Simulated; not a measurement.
Worked example: self-consistent single point of ZnTe (F-43m, 2 atoms in the cell) in the unnamed code.

Computed with LDA (PW92), PAW files made with PBE (plane waves; the unnamed code).

```
ZnTe
1.0
    0.00000     3.03575     3.03575
    3.03575     0.00000     3.03575
    3.03575     3.03575     0.00000
Zn Te
1 1
Cartesian
  3.03575   3.03575   3.03575
  1.51788   1.51788   1.51788
```

Reference input (self-consistent single point, DFT, PBE, plane waves, PAW files): kpoints.mp_grid.grid = 6 6 6; hamiltonian.xc = pbe; hamiltonian.pseudopotentials = {kind: paw} (the program's default PAW files); scf.occupations.method = fixed. This run's input differs from it in these lines:

Unnamed-code input:
```diff
@@ -12,3 +12,3 @@
 hamiltonian:
-  xc: pbe
+  xc: lda
   pseudopotentials: { paw: { folder: ./paw }, kind: paw }
```

The program printed (abridged):

```
SCF iter   1: F=—  HF=-10074.359767 eV  |F-HF|=—  |Δ(HF+E_count)|=         —  Δρ=2.58e-2  dr2=2.30e-1  ethr=3.10e-3  ⟨swp⟩=4.9  Hψ=1370  notcnv=0  defer=25
all-band conjugate gradients solve this SCF's bands
preconditioner: auto → none
SCF iter   2: F=—  HF=-10074.311027 eV  |F-HF|=—  |Δ(HF+E_count)|=   4.87e-2  Δρ=1.01e-2  dr2=4.56e-2  ethr=8.20e-4  ⟨swp⟩=2.0  Hψ=582  notcnv=0  defer=26
SCF iter   3: F=—  HF=-10074.305723 eV  |F-HF|=—  |Δ(HF+E_count)|=   5.30e-3  Δρ=8.00e-3  dr2=1.72e-2  ethr=1.63e-4  ⟨swp⟩=2.4  Hψ=464  notcnv=0  defer=27
SCF iter   4: F=—  HF=-10074.301186 eV  |F-HF|=—  |Δ(HF+E_count)|=   4.54e-3  Δρ=1.10e-3  dr2=3.61e-4  ethr=6.15e-5  ⟨swp⟩=2.0  Hψ=581  notcnv=0  defer=27
SCF iter   5: F=—  HF=-10074.301234 eV  |F-HF|=—  |Δ(HF+E_count)|=   4.80e-5  Δρ=3.25e-4  dr2=3.17e-5  ethr=1.29e-6  ⟨swp⟩=2.0  Hψ=424  notcnv=0  defer=28
SCF iter   6: F=—  HF=-10074.301239 eV  |F-HF|=—  |Δ(HF+E_count)|=   4.28e-6  Δρ=5.41e-5  dr2=7.80e-7  ethr=1.13e-7  ⟨swp⟩=2.0  Hψ=424  notcnv=0  defer=22
SCF iter   7: F=-10074.301239 eV  HF=-10074.301239 eV  |F-HF|=9.79e-9  |Δ(HF+E_count)|=   5.99e-8  Δρ=6.82e-6  dr2=1.60e-8  ethr=3.57e-10  ⟨swp⟩=9.6  Hψ=1753  notcnv=0
SCF 1 converged in 7 iterations: F = -10074.301239 eV  dr2 = 1.60e-8
Free energy (F): -10074.301239 eV
Internal energy: -10074.301239 eV  (E = F + TS)
E sigma→0 (E₀):  -10074.301239 eV
Fermi energy:    6.860472 eV
--- Forces (eV/Å), atoms counted from 1 ---
  atom   1  Zn    -0.00000000     0.00000000     0.00000000
  atom   2  Te     0.00000000    -0.00000000     0.00000000
--- Stress (GPa, compression-positive) ---
       -1.901654      -0.000000      -0.000000
        0.000000      -1.901654       0.000000
       -0.000000       0.000000      -1.901654
  P = ⅓ Tr σ = -1.9017 GPa (-19.017 kbar)
  The stress holds the Pulay correction. Without it, at fixed plane waves, as pw.x and ABINIT print it: P = -1.9461 GPa
```

The run converged in 7 iterations. Against the reference run the pressure goes from 2.62 to -1.90 GPa and the gap on the mesh goes from 1.316 to 1.081 eV.

The starting cell comes from a database of computed structures (which also holds hypothetical and non-ambient phases and stackings), without a prior relaxation at this level. Its lattice was rescaled by a random factor within 2.5 % of one. Spin-orbit coupling is off. The unnamed code's pressure includes its estimate of the finite-basis (Pulay) stress.
